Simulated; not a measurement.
Seebeck coefficient (μV/K, mean over directions) of p-type CsCdF3 (Pm-3m) against carrier density, PBEsol, rigid bands. Computed gap 3.23 eV; densities at which minority carriers matter at this gap, or further valleys turn the trend, are left out. Conductivity mass 1.08 mₑ (harmonic mean over directions), N_v = 4.5e20 cm⁻³ at 300 K.

```csv
hole density,300 K,500 K
1e16 cm⁻³,1094,1136
1e17 cm⁻³,___,937
1e18 cm⁻³,697,739
3e18 cm⁻³,603,644
1e19 cm⁻³,499,541
3e19 cm⁻³,404,___
1e20 cm⁻³,300,342
3e20 cm⁻³,206,247
1e21 cm⁻³,___,145
```

Some entries are withheld; supply them.


- 1e17 cm⁻³, 300 K: 896
- 3e19 cm⁻³, 500 K: 446
- 1e21 cm⁻³, 300 K: 106

Rigid bands with a gap fixed in temperature, one relaxation time for all states, no polarons or phonon drag, and whether or not such doping can be reached. Spin-orbit coupling is left out; where it splits the top of the valence band, N_v and the p-type Seebeck coefficient come out somewhat high without it.

Computed structure, not matched to a measured one here, so possibly hypothetical: CsCdF3 (Pm-3m).
